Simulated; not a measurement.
Starting geometry of a relaxation of a model of amorphous Sn$_{12}$Sb$_{12}$Se$_{36}$, as a machine-learned potential (CHGNet) left it. It is a model cell: composition and starting density were chosen by hand, and all elements were melted together.

```
CELL_PARAMETERS angstrom
     12.16422     0.00000     0.00000
      0.00000    12.16422     0.00000
      0.00000     0.00000    12.16422
ATOMIC_POSITIONS crystal
  Sn 0.97788 0.76404 0.70086
  Sn 0.29681 0.77869 0.75317
  Sn 0.58344 0.57193 0.76404
  Sn 0.91295 0.55909 0.23355
  Sn 0.77295 0.97413 0.54360
  Sn 0.25257 0.84743 0.10310
  Sn 0.15700 0.82505 0.41086
  Sn 0.49814 0.34479 0.18916
  Sn 0.32066 0.36883 0.93593
  Sn 0.31457 0.09448 0.75526
  Sn 0.82940 0.13717 0.01310
  Sn 0.47376 0.94624 0.34647
  Sb 0.93676 0.84168 0.04300
  Sb 0.51534 0.26029 0.61476
  Sb 0.45249 0.65235 0.45753
  Sb 0.54731 0.95597 0.92960
  Sb 0.07253 0.14645 0.49503
  Sb 0.79245 0.61293 0.51704
  Sb 0.01053 0.07380 0.79874
  Sb 0.61562 0.65701 0.17737
  Sb 0.17637 0.45055 0.60223
  Sb 0.22785 0.47279 0.22210
  Sb 0.00031 0.43765 0.95625
  Sb 0.78782 0.27096 0.38271
  Se 0.92539 0.42422 0.44136
  Se 0.70629 0.42139 0.24737
  Se 0.72602 0.73419 0.68750
  Se 0.91720 0.19583 0.64182
  Se 0.33803 0.02518 0.96187
  Se 0.17292 0.58268 0.43331
  Se 0.71041 0.08492 0.18674
  Se 0.01342 0.54458 0.71961
  Se 0.57684 0.17161 0.06771
  Se 0.11452 0.96538 0.61661
  Se 0.92217 0.78474 0.47446
  Se 0.40958 0.72454 0.24271
  Se 0.28824 0.23714 0.55946
  Se 0.25970 0.98794 0.29069
  Se 0.50883 0.33241 0.82644
  Se 0.16289 0.26058 0.83699
  Se 0.01846 0.05423 0.06415
  Se 0.69526 0.82973 0.07693
  Se 0.39572 0.84594 0.54054
  Se 0.29410 0.27018 0.13265
  Se 0.91153 0.06058 0.37754
  Se 0.52815 0.03863 0.72470
  Se 0.80567 0.32916 0.93590
  Se 0.64253 0.75437 0.38588
  Se 0.47127 0.75061 0.88834
  Se 0.40920 0.42997 0.36645
  Se 0.02495 0.37485 0.17204
  Se 0.49747 0.50076 0.04075
  Se 0.87172 0.60539 0.01551
  Se 0.80620 0.00834 0.84027
  Se 0.63367 0.43820 0.57697
  Se 0.21916 0.54635 0.00516
  Se 0.10409 0.82458 0.89516
  Se 0.35122 0.56870 0.68016
  Se 0.06342 0.74385 0.19725
  Se 0.61663 0.11086 0.45203
```

The numbers are results of PBE-D3(BJ), scalar-relativistic without spin-orbit coupling, PAW (unnamed code default set, large-core Se) (plane waves to 420 eV), not measurements. Sampling: one k-point at (1/4, 1/4, 1/4); Fermi-Dirac width 0.05 eV; no spin polarisation. The cell may change its volume and shape.

Cut-offs for bonds: Sn-Sn 3.34 Å, Sn-Sb 3.34 Å, Sn-Se 3.20 Å, Sb-Sb 3.34 Å, Sb-Se 3.20 Å, Se-Se 2.76 Å.

Question: What does the relaxation do?

Answer: The energy falls by 111 meV/atom in 24 steps, and the largest force component goes from 1.07 to 0.022 eV/Å. Self-consistency was reached. The volume changes by -6.5 %, to 1682.0 Å³ (the energy change holds a step of up to some meV/atom where a fresh plane-wave basis is taken at the new cell). Stress components of up to 0.0 GPa stay. Mean coordination at one set of cut-offs (metal atoms count anions alone where O, N, F or Cl are present): Sn 4.67 to 4.67, Sb 4.67 to 4.75, Se 3.17 to 3.19.

Question: Which 6 atoms move most, and how (Å, apart from the cell's own change and a common shift)?

Answer: 
| atom | dx | dy | dz |
|---|---|---|---|
| Se42 | -1.60 | 0.73 | 0.79 |
| Sn3 | 0.48 | -1.23 | 0.69 |
| Se46 | -0.39 | -0.63 | -0.69 |
| Sb15 | -0.46 | -0.77 | -0.01 |
| Sb14 | 0.50 | -0.72 | 0.10 |
| Se43 | -0.68 | -0.51 | -0.17 |
